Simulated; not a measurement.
Several settings converged on a (110) slab of LiAg (cut from a parent of space group no. 221; 10 atoms in the cell)

```xyz
10
Lattice="3.1071 0.0000 0.0000 0.0000 4.3941 0.0000 0.0000 0.0000 22.7883" Properties=species:S:1:pos:R:3 pbc="T T T"
Li     1.5536     2.1971     7.0000
Ag     0.0000     0.0000     7.0000
Li     1.5536     0.0000     9.1970
Ag     0.0000     2.1971     9.1970
Li     1.5536     2.1971    11.3941
Ag     0.0000     0.0000    11.3941
Li     1.5536     0.0000    13.5912
Ag     0.0000     2.1971    13.5912
Li     1.5536     2.1971    15.7883
Ag     0.0000     0.0000    15.7883
```

Base method: LDA (PW92), default PAW files made with PBE (plane waves).

Base settings: basis.ecutwfc = 420 eV; kpoints.mp_grid.grid = 8 6 1; hamiltonian.xc = lda; hamiltonian.pseudopotentials = {kind: paw} (the program's default PAW files); scf.occupations.method = fermi_dirac; scf.occupations.width = 0.1 eV.

The count of work is k-points × plane waves × bands × iterations; it is no time. Core times come from one kind of shared machine, to one figure; runs under 30 s give none.

**The k-point mesh**

Only quantities that move along the ladder and can be compared are tabulated.

```tsv
kpoints.mp_grid.grid	free energy less the last step's (meV/atom)	largest difference of a force vector from the last step's (eV/Å)	count of work / last	core time / last (rough)
2 2 1	306.46	0.205	0.032	–
3 2 1	-115.83	0.080	0.036	–
4 3 1	14.45	0.062	0.048	–
5 4 1	-3.97	0.059	0.080	–
6 4 1	3.07	0.017	0.086	–
7 5 1	3.92	0.019	0.086	–
8 6 1	0.48	0.018	0.14	–
9 7 1	0.00	0.012	0.14	–
11 8 1	0.23	0.010	0.21	0.3
12 9 1	0.19	0.006	0.25	0.3
14 10 1	-0.09	0.003	0.34	0.4
17 12 1	0.07	0.007	0.45	0.4
20 14 1	0.05	0.002	0.63	0.6
23 17 1	0.07	0.002	0.77	0.7
27 19 1	0.00	0.000	1.0	1
```

Coarsest kpoints.mp_grid.grid that holds the forces within 0.005 eV/Å of the last step, with all finer ones: 20 14 1; the step before is off by 0.007 eV/Å.

Coarsest kpoints.mp_grid.grid that holds the free energy within 5 meV/atom of the last step, with all finer ones: 5 4 1, at 0.080 of the last step's count of work; the step before is off by 14 meV/atom.

**The depth of the slab**

On a (110) slab of LiAg (cut from a parent of space group no. 221; 2 atoms in the cell), and deeper slabs.

Surface energy = (E_slab − N e_bulk)/2A, with e_bulk from the bulk crystal on its finest mesh (286 k-points); errors per atom of slab and bulk, whose meshes differ, grow with N.

The mesh stays at the base's, so the ladder's end is converged at best in this setting alone.

Only quantities that move along the ladder and can be compared are tabulated.

| atoms | unrelaxed surface energy (J/m²) | count of work / last | core time / last (rough) |
|---|---|---|---|
| 2 | 0.908 | 0.020 | – |
| 4 | 0.958 | 0.049 | – |
| 6 | 0.942 | 0.094 | – |
| 8 | 0.932 | 0.14 | – |
| 10 | 0.943 | 0.19 | – |
| 12 | 0.923 | 0.26 | 0.2 |
| 14 | 0.922 | 0.36 | 0.3 |
| 18 | 0.922 | 0.54 | 0.4 |
| 22 | 0.912 | 0.76 | 0.7 |
| 26 | 0.905 | 1.0 | 1 |

State of the unrelaxed surface energy at the end of the ladder: still drifting one way, by 0.017 J/m² over the last two steps, so the last step is no safe reference.

On the base run: the starting cell comes from a database of computed structures (which also holds hypothetical and non-ambient phases and stackings), without a prior relaxation at this level. The slab is cut from that crystal, and its faces are unrelaxed. Its lattice was rescaled by up to half a per cent.

Keys are those of the program.
